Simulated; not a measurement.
Start from PbTiO3 in the cubic perovskite structure (space group Pm-3m, No. 221).

```yaml
crystal:
  lattice:
    - [3.96654, 0.00000, 0.00000]
    - [0.00000, 3.96654, 0.00000]
    - [0.00000, 0.00000, 3.96654]
  atoms:
    - { symbol: Pb, position: [0.00000, 0.00000, 0.00000] }
    - { symbol: Ti, position: [0.50000, 0.50000, 0.50000] }
    - { symbol: O, position: [0.00000, 0.50000, 0.50000] }
    - { symbol: O, position: [0.50000, 0.50000, 0.00000] }
    - { symbol: O, position: [0.50000, 0.00000, 0.50000] }
```

Level of theory: DFT with PBE, PAW potentials and a 420 eV plane-wave cutoff, no spin-orbit coupling, earlier PAW set.

For the base:

| Item | Value |
|---|---|
| Band gap | 1.66 eV |
| Volume per atom | 12.48 Å³ |
| Width of the top valence band | 1.20 eV |

Perturbation: a hydrostatic pressure of 4.2 GPa.

Problem. What happens to the band gap, volume per atom and width of the top valence band?

Solution. The band gap decreases by 0.026 eV (1.66 eV → 1.64 eV); the volume per atom shrinks by 0.28 Å³ (12.48 Å³ → 12.20 Å³); the width of the top valence band grows by 0.07 eV to 1.27 eV.

With Pb present, leaving out spin-orbit coupling can change the band edges. Load acts through the strain it causes; cell and atoms are relaxed under it. Stability against distortions was not tested. The final runs are not spin-polarised. Many cubic perovskites are stable only at high temperature; tilts and polar distortions were not tested. This is not the structure that PbTiO3 has at room temperature and ambient pressure.
